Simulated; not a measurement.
The reference is GaSb in the zinc blende structure (space group F-43m, No. 216; a = 6.112 Å). Axes: x, y, z lie along the cube axes.

Calculations: PBEsol/PAW, no spin-orbit coupling, earlier PAW set.

The change: biaxial strain −2.50 %, plane normal [001], relaxed out of plane (Cartesian); in-plane vectors clamped, the third vector and the atoms free.

**Question.** What happens to the valence-band top at Γ?

**Answer.** The valence-band top at Γ (three highest levels, from the VBM) amounts to 0.00, 0.00, -0.30 eV.

**Question.** How does this affect the valley order?

**Answer.** The valley order (the lowest conduction-band minima on the path, energy above the VBM, named in the base's zone) is Γ 0.09 eV; L along [111] 0.28 eV; a point along [010], about 0.9 Å⁻¹ from Γ 0.54 eV; a point along [001], about 0.9 Å⁻¹ from Γ 0.93 eV.

Spin-orbit coupling, missing from the scalar runs, can matter with Sb. The levels and masses belong to the bands next to the band gap. Stability against distortions was not tested. All final runs are without spin polarisation.
